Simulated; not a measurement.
A structure of Au 3C slid on a slip plane off equilibrium:

```xyz
9
Lattice="2.9396 0.0000 0.0000 -1.4698 2.5458 0.0000 0.5879 0.0000 21.6015" Properties=species:S:1:pos:R:3 pbc="T T T"
Au     0.0000     0.0000     0.0000
Au     0.0000     1.6972     2.4002
Au     0.0000     3.3944     4.8003
Au     0.0000     0.0000     7.2005
Au     0.0000     1.6972     9.6007
Au     0.0000     3.3943    12.0008
Au     0.0000     0.0000    14.4010
Au     0.0000     1.6972    16.8012
Au     0.0000     3.3944    19.2013
```

Level of theory: PBE (plane waves to 420 eV, PAW). Scalar-relativistic, without spin–orbit coupling. Its k-point mesh 21×21×3, Fermi–Dirac width 0.05 eV.

**Question.** What forces act on the atoms (eV/Å, in the order given)?

**Answer.** 
| atom | Fx | Fy | Fz |
|---|---|---|---|
| Au1 | -0.250 | -0.185 | 0.412 |
| Au2 | 0.023 | -0.002 | 0.024 |
| Au3 | 0.001 | 0.000 | 0.004 |
| Au4 | 0.000 | 0.000 | 0.002 |
| Au5 | 0.000 | 0.000 | 0.000 |
| Au6 | 0.000 | 0.000 | -0.002 |
| Au7 | -0.001 | 0.000 | -0.004 |
| Au8 | -0.023 | 0.002 | -0.024 |
| Au9 | 0.250 | 0.185 | -0.412 |
